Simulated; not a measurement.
# Hypothetical Cmcm C, response to strain

Start from C (space group Cmcm, No. 63; a = 2.502 Å, b = 7.022 Å, c = 8.323 Å; a hypothetical phase, not in the database extracts checked). Axes: x, y, z lie along a, b, c of the conventional cell.

Strains are applied to the cell and any free atomic positions relax; under biaxial strain the out-of-plane vector relaxes too.

Method: PBEsol (PAW, spin-orbit coupling left out).

Notes on the quantities. in-plane stress: mean in-plane stress (compression positive).

| change | out-of-plane strain | in-plane stress | width of the top valence band |
|---|---|---|---|
| base | – | – | 3.69 eV |
| biaxial strain −3.63 %, plane normal [001] | +0.58 % | +49.2 GPa | 4.41 eV |
| biaxial strain −0.15 %, plane normal [001] | +0.02 % | +1.8 GPa | 3.72 eV |
| biaxial strain +1.64 %, plane normal [001] | -0.20 % | -17.8 GPa | 3.37 eV |
| isotropic strain −3.63 % | – | – | 4.28 eV |

No symmetry-breaking start was tried, so stability is untested.
